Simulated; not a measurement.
Consider this model of liquid or glassy (it is in mid-quench) Mo20Si10N20. The frame is taken from the quench, at a set temperature of 2392 K (mean kinetic temperature of the ramp that ends there 2607 K), run with the CHGNet potential and a short-range wall. N atoms were pushed apart under 1.9 Å during the dynamics, to hinder bonds among them. The volume is set by the preparation, not predicted. It is a model cell: composition and starting density were chosen by hand, and all elements were melted together. Formal charges leave 100 electrons over. Levels lie close to the Fermi energy in this frame, and no moments were tried. The stretch lasted under a few ps.

```xyz
50
Lattice="8.4620 0.0000 0.0000 0.0000 8.4620 0.0000 0.0000 0.0000 8.4620" Properties=species:S:1:pos:R:3 pbc="T T T"
Mo     3.8549     5.3523     4.7158
Mo     0.6100     4.5634     3.9240
Mo     6.3285     4.3938     3.9203
Mo     2.2813     0.6167     6.5003
Mo     6.9705     0.9157     8.0978
Mo     7.1293     3.0238     2.0138
Mo     3.7998     3.0008     2.5119
Mo     3.2120     0.4103     3.5516
Mo     2.3967     6.6074     7.6785
Mo     2.6279     3.8503     5.6454
Mo     3.2370     0.1729     0.6952
Mo     0.7169     0.6831     8.4617
Mo     8.2176     3.6473     7.5800
Mo     5.3459     0.2484     6.4064
Mo     4.7399     5.1091     2.0560
Mo     4.8450     2.4371     0.3648
Mo     8.2026     7.6430     2.8202
Mo     5.8075     7.6826     4.3467
Mo     5.7497     6.7349     8.2782
Mo     5.5181     4.3754     7.0312
Si     8.2887     5.7515     5.9886
Si     5.9768     8.3762     1.9546
Si     7.7928     5.7966     0.6812
Si     5.0671     1.9258     4.2259
Si     2.3464     2.7119     8.1686
Si     8.4546     0.4428     5.4605
Si     2.3073     5.8429     1.8091
Si     0.5672     1.7121     3.1600
Si     2.1199     6.9394     4.9663
Si     0.9323     3.1338     1.3797
N      1.0782     5.8983     0.7537
N      4.6265     1.0149     1.9492
N      0.1056     1.7157     6.7818
N      5.7323     5.7655     5.2853
N      3.1317     6.6837     3.2960
N      4.8494     3.5004     5.2172
N      3.6178     3.3293     7.2903
N      8.1058     4.1289     5.6566
N      6.9312     5.2101     1.9208
N      4.0921     7.5934     7.5036
N      3.7449     0.9173     5.2834
N      3.5476     5.1699     0.6397
N      1.9221     2.7885     3.9527
N      7.6008     7.9358     1.0115
N      6.5050     1.1032     4.7346
N      6.5658     2.9443     8.3331
N      0.8633     7.5383     6.2089
N      1.4501     0.4949     2.2110
N      7.1226     5.5127     7.4560
N      7.6301     6.6681     4.1348
```

Level of theory: PBE, scalar-relativistic without spin-orbit coupling (plane waves to 420 eV, PAW). Sampling: one k-point at (1/4, 1/4, 1/4); Fermi-Dirac width 0.1 eV; no spin polarisation. One k-point is coarse where levels lie close to the Fermi energy, as here: forces can move by some tenths of an eV/Å on a denser mesh.

What static pressure (without the ions' kinetic part) does the frame have on this sampling and cutoff?

118.3 kbar

Give the DFT forces beside those of the CHGNet potential, and the mean absolute difference of the components.


| atom | Fx | Fy | Fz | Fx CHGNet | Fy CHGNet | Fz CHGNet |
|---|---|---|---|---|---|---|
| Mo1 | 4.19 | 2.12 | -2.83 | 3.82 | 3.59 | -2.54 |
| Mo2 | 0.91 | -0.10 | -1.61 | 0.95 | -0.73 | -0.92 |
| Mo3 | -0.26 | -0.82 | 1.79 | 0.90 | 0.45 | 2.55 |
| Mo4 | 0.61 | 0.02 | -0.02 | 0.77 | 0.22 | 0.04 |
| Mo5 | -2.46 | 0.95 | -0.25 | -1.87 | 1.00 | -0.06 |
| Mo6 | 0.15 | 0.01 | -0.92 | -1.21 | 0.05 | -1.07 |
| Mo7 | -2.37 | -0.80 | 1.45 | -2.88 | -0.77 | 1.07 |
| Mo8 | -1.59 | -1.29 | -1.10 | -1.70 | -1.25 | -1.96 |
| Mo9 | -1.11 | -0.45 | -0.90 | 0.02 | -1.22 | -0.18 |
| Mo10 | -3.19 | -3.73 | 1.39 | -2.76 | -4.88 | 2.11 |
| Mo11 | 0.44 | 0.91 | -0.65 | 0.57 | 0.30 | -0.34 |
| Mo12 | 3.64 | -0.26 | 3.93 | 2.63 | -0.22 | 3.63 |
| Mo13 | 0.78 | -2.49 | -1.09 | 1.05 | -1.29 | 0.35 |
| Mo14 | -0.24 | 0.39 | 1.41 | -1.27 | 1.09 | 1.13 |
| Mo15 | 3.20 | 1.95 | -1.26 | 3.31 | 2.74 | -0.15 |
| Mo16 | -2.54 | -1.19 | -0.81 | -2.85 | -1.12 | -0.74 |
| Mo17 | 3.98 | 2.99 | -0.67 | 4.25 | 2.82 | -2.34 |
| Mo18 | 0.49 | -3.51 | -0.63 | 0.99 | -3.14 | -1.37 |
| Mo19 | -3.03 | 2.41 | 0.54 | -2.12 | 1.55 | 0.85 |
| Mo20 | -1.26 | -0.62 | -2.28 | -1.76 | -0.47 | -2.13 |
| Si21 | 0.54 | 3.58 | -0.02 | -0.66 | 2.89 | 0.35 |
| Si22 | -0.74 | 0.01 | -1.17 | -0.50 | -0.32 | -1.14 |
| Si23 | 3.86 | 0.88 | -0.69 | 3.66 | 1.11 | -1.32 |
| Si24 | 0.93 | 1.99 | 2.04 | 0.54 | 0.86 | 2.49 |
| Si25 | -1.25 | -1.31 | 0.98 | -0.74 | -1.82 | 0.39 |
| Si26 | -2.36 | 2.13 | -1.03 | -1.62 | 1.86 | -0.25 |
| Si27 | 0.91 | -0.23 | 3.12 | 2.47 | -0.72 | 2.30 |
| Si28 | 0.35 | -0.28 | 1.74 | 0.75 | 0.43 | 1.56 |
| Si29 | -1.89 | 0.27 | -0.74 | -0.90 | -0.02 | -0.05 |
| Si30 | 1.07 | 1.81 | -0.61 | 1.16 | 1.29 | 0.13 |
| N31 | -3.29 | 0.91 | -2.50 | -2.94 | 0.96 | -2.57 |
| N32 | -1.62 | 0.58 | -0.10 | -1.21 | 0.88 | 0.23 |
| N33 | 0.31 | -2.11 | -1.36 | -0.25 | -0.96 | -0.76 |
| N34 | -0.98 | 1.35 | 1.28 | -0.46 | 0.75 | 0.61 |
| N35 | -0.02 | 0.53 | -2.05 | -0.71 | 0.43 | -1.34 |
| N36 | 0.76 | -0.93 | -0.31 | 0.25 | -0.93 | -1.08 |
| N37 | 2.74 | -0.02 | 1.34 | 2.07 | 0.42 | -0.23 |
| N38 | 0.22 | -2.12 | -1.81 | 0.21 | -2.38 | -2.57 |
| N39 | -2.31 | -2.10 | 2.36 | -3.03 | -2.48 | 2.75 |
| N40 | -0.35 | -0.04 | 0.65 | -1.18 | 0.33 | 0.06 |
| N41 | 2.21 | 1.43 | 0.61 | 1.93 | 1.30 | 0.29 |
| N42 | -1.20 | 2.06 | -1.05 | -1.91 | 1.88 | -1.48 |
| N43 | -0.89 | 0.24 | 0.03 | -0.07 | 0.50 | 0.25 |
| N44 | -1.01 | -1.41 | -3.64 | -1.30 | -0.55 | -2.56 |
| N45 | -0.02 | -0.54 | 1.14 | 0.72 | -0.69 | 1.08 |
| N46 | 1.44 | 1.10 | -0.30 | 1.74 | 1.20 | -0.33 |
| N47 | -0.85 | -1.87 | 0.79 | -0.57 | -1.56 | 0.55 |
| N48 | 0.83 | -0.68 | -0.22 | 0.69 | -1.11 | -0.41 |
| N49 | 2.80 | 1.39 | 1.33 | 2.19 | 1.49 | 0.40 |
| N50 | -0.55 | -3.08 | 4.70 | -1.19 | -3.77 | 4.74 |
(forces in eV/Å)
Mean absolute difference 0.509 eV/Å against an r.m.s. DFT component of 1.73 eV/Å.
